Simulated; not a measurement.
**Ag on the 1x1 (100) surface of monoclinic HfO2 (cut with top plane 2 O), one in a 1x1 cell, started at the site 'hollow O-O-O over O at depth 6.8 Å'**

Host crystal: monoclinic HfO2, with a band gap (PBE, scalar-relativistic without spin-orbit coupling).

Level of theory: PBE (plane waves to 420 eV, PAW).

Set-up: 25 atoms, 9.3 Å thick at the start under the adsorbate (thin: gaps and levels are the slab's own); mesh 4x4x1; 0.01 eV smearing; dipole correction on; 12 atoms held, the rest relaxed; no symmetry held; spin-polarised, ending with about 1.0 μB a cell, a value that depends on the mesh; orders that need a larger cell were not tried, no spin-orbit, no U, no dispersion correction. The slab shows no gap over 0.04 eV on its mesh. At the end its four nearest host atoms are three O and one Hf. In PBE it is, or lies within 0.03 eV of, the lowest of the starts that converged.

The adsorption energy against an atom of fcc Ag is 1.74 eV and the change of the step from the bottom to the top vacuum level, against the clean slab is -0.71 eV. The energy released by relaxation comes out as 0.43 eV, the height of the binding atom over the mean of the host atoms within 0.3 Å of the top one comes out as 0.953 Å and the nearest host atoms of the binding atom comes out as O at 2.33 Å, O at 2.67 Å, Hf at 3.02 Å. The largest move of a host atom is 0.29 Å and the caution is the clean host was not checked against rearrangement in a larger or rattled cell. The note is in the relaxation the adsorbate left its starting site by 1.0 Å and the cost is very roughly 80 core-minutes.

A negative adsorption energy means that the adsorbate is more stable on the surface than in its reference.
